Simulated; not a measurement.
Take InAs in the zinc blende structure (space group F-43m, No. 216; a = 6.186 Å) as the base.

(Cell as relaxed with PBE.)

Levels (PAW): PBE (420 eV, no spin-orbit coupling); PBEsol (420 eV, spin-orbit coupling left out).

Each level relaxes its own structure.

```json
[
 {"base": "volume per atom", "PBE": "29.59 Å³", "PBEsol": "28.19 Å³"},
 {"base": "lattice parameter a", "PBE": "618.6 pm", "PBEsol": "608.7 pm"},
 {"base": "band gap", "PBE": "zero", "PBEsol": "zero"}
]
```

Modification: a fraction x = 0.333 of the In sites is given to Cd, ordered in a cell of 6 atoms (starting symmetry P3m1) and fully relaxed.

```csv
quantity,PBE,PBEsol
shortest interatomic distance,264.4 pm,___
deviation of the volume from the linear (Vegard-type) interpolation,0.0 %,___
```

Given the PBE results, estimate those of PBEsol.


- shortest interatomic distance, PBEsol: 260.4 pm
- deviation of the volume from the linear (Vegard-type) interpolation, PBEsol: 0.0 %

PBE's shortest interatomic distance lies 4.0 pm above PBEsol's (1.5 %); the two agree on the deviation of the volume from the linear. Neither level is exact; PBEsol is the comparison here, not a measurement.

Each cell is one ordered arrangement of few atoms, which overstates ordering effects compared with a random alloy. Stability against distortions was not tested. The final runs are not spin-polarised. An odd electron count without spin: CdIn2As3 and CdAs. A zero or small gap of InAs can be the functional's error rather than a property of the material.
